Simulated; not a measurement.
# What W → Ru does to WS2

Take WS₂ in the 2H-MoS2 type structure (space group P6_3/mmc, No. 194; a = 3.1149 Å, c = 11.7733 Å; layered, stacked along the Cartesian z axis) as the base.

One thing is altered: every W is replaced by Ru, then cell and atoms are relaxed.

Calculations: PBEsol-D3(BJ), no spin-orbit coupling, earlier PAW set. k-mesh 17×17×5 (Γ-centred); smearing 0.05 eV (Fermi–Dirac), for the changed cell.

```yaml
volume_per_atom: 16.16 Å³ (base 16.49 Å³)
density: 5.66 g/cm³ (base 8.32 g/cm³)
c/a ratio: 3.327 (base 3.780)
space_group: P6_3/mmc (No. 194) (base P6_3/mmc (No. 194))
shortest_interatomic_distance: 2.345 Å (base 2.389 Å)
band_gap: zero (base 0.66 eV)
```

Cost of the whole job for the changed cell (relaxation, final SCF and bands): about 5 core-minutes (a rough figure).

Spin-orbit coupling, missing from the scalar runs, can matter with W. No phonon test of stability was made. As relaxed here, RuS2 is a hypothetical phase, not in the database extracts checked. The final runs are not spin-polarised. RuS2 has a high density of states at the Fermi level and may be magnetic at this level.
